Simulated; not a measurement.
**AlN: x(Ga) = 0.5, 12 atoms, P3m1**

Consider AlN in the wurtzite structure (space group P6_3mc, No. 186; a = 3.1067 Å, c = 4.9785 Å).

The other end (x = 1) is GaN in the wurtzite structure (space group P6_3mc, No. 186): 11.37 Å³/atom, gap 2.35 eV.

One thing is altered: a fraction x = 0.5 of the Al sites is given to Ga, ordered in a cell of 12 atoms (starting symmetry P3m1) and fully relaxed.

Level of theory: r2SCAN, PAW, cutoff 500 eV, without spin-orbit coupling. Settings: 12×12×3 k-points, 0.05 eV Fermi–Dirac smearing, for the changed cell.

```json
[
 {"quantity": "volume per atom", "base": "10.40 Å³", "changed": "10.89 Å³", "shift": "+0.49 Å³"},
 {"quantity": "band gap", "base": "4.88 eV", "changed": "3.28 eV", "shift": "-1.60 eV"},
 {"quantity": "gap character (in this cell's own zone, which can be folded)", "base": "direct at Γ", "changed": "direct at Γ", "shift": "–"},
 {"quantity": "valence-band top at Γ (three highest levels, from the VBM)", "base": "0.00, -0.22, -0.22 eV", "changed": "0.00, 0.00, -0.16 eV", "shift": "–"},
 {"quantity": "mixing energy", "base": "–", "changed": "+7 meV/atom", "shift": "–"},
 {"quantity": "deviation of the volume from the linear (Vegard-type) interpolation", "base": "–", "changed": "+0.1 %", "shift": "–"},
 {"quantity": "bowing parameter b of this ordering, from Eg = [1−x] Eg[0] + x Eg[1] − b x [1−x]", "base": "–", "changed": "1.3 eV", "shift": "–"},
 {"quantity": "mean first-shell distances", "base": "–", "changed": "Al–N 1.902 Å (shortest bond in the end compound 1.888 Å), Ga–N 1.938 Å (shortest bond in the end compound 1.946 Å)", "shift": "–"}
]
```

Final structure:

```xyz
12
Lattice="3.1440 0.0000 0.0000 -1.5720 2.7228 0.0000 0.0000 0.0000 15.2697" Properties=species:S:1:pos:R:3 pbc="T T T"
Ga     1.5720     0.9076    10.2069
Al     1.5720     0.9076     5.0599
Ga     1.5720     0.9076     0.0263
Al     0.0000     1.8152    12.7598
Ga     0.0000     1.8152     7.5997
Al     0.0000     1.8152     2.5813
N      1.5720     0.9076    13.3332
N      1.5720     0.9076     8.2503
N      1.5720     0.9076     3.1654
N      0.0000     1.8152    10.8654
N      0.0000     1.8152     5.6358
N      0.0000     1.8152     0.6880
```

These are small ordered cells, not random alloys; other orderings at the same x differ. No phonon test of stability was made. k-point labels follow each cell's own Brillouin zone.
